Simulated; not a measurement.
We consider C (within 0.1 Å of R-3m, No. 166, 2 atoms in the cell; start mp-632329; rhombohedral graphite, flat layers stacked ABC), described by HSE06 (PAW).

Run with plane-wave cutoff 460 eV, 12×12×8 k mesh (along the axes of the cell as run), Fermi–Dirac smearing 0.01 eV, scalar-relativistic PAW data made under PBE.

Cell (relaxed with PBEsol, which lacks dispersion forces and leaves the layers too far apart):

```cif
data_C6
_chemical_formula_sum 'C6'
_space_group_name_H-M_alt 'R-3m :H'
_space_group_IT_number 166
_space_group_name_Hall '-R 3 2"'
_cell_length_a 2.45866
_cell_length_b 2.45866
_cell_length_c 10.99494
_cell_angle_alpha 90.000
_cell_angle_beta 90.000
_cell_angle_gamma 120.000
loop_
_atom_site_label
_atom_site_type_symbol
_atom_site_symmetry_multiplicity
_atom_site_Wyckoff_symbol
_atom_site_fract_x
_atom_site_fract_y
_atom_site_fract_z
_atom_site_occupancy
C1 C 6 c 0.00000 0.00000 0.16666 1
```
(The calculation used a cell of 2 atoms; values per cell refer to that cell.)

### Question
Predict the band gap and Γ–Γ gap.

### Answer

band gap: none (a semimetal, whose bands touch near K; the 0.02 eV left at the sampled k-points comes from missing the touching points)
Γ–Γ gap: 7.97 eV

Note: cell and atoms aren't relaxed at this level (pressure -2.7 GPa).

Computing time: about 2.5 core-minutes (a rough figure).

A start named mp-… is a Materials Project structure, which need not be a measured phase.

The program is an electronic-structure code.
